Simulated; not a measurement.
## Perovskite-rhombo BaTiO₃ (model structure): properties by level of theory

```
level (code)     lattice parameter a (Å)  lattice parameter c (Å)
---------------  -----------------------  -----------------------
LDA                       5.576                      ___
PBEsol                    5.635                      ___
r²SCAN                      ___                    6.997
```

### Question
Some entries are withheld; supply them.

### Answer

- LDA, lattice parameter c (Å): 6.841
- PBEsol, lattice parameter c (Å): 6.926
- r²SCAN, lattice parameter a (Å): 5.680

The program's density-functional and Hartree–Fock values are scalar-relativistic unless marked +SOC, with PAW data made under PBE.

The computed numbers hold no vibrational or temperature effects.

A model structure was made by putting elements into a prototype or built by hand; it is no filed structure, need not be a known phase, and can be a saddle point held by its symmetry.
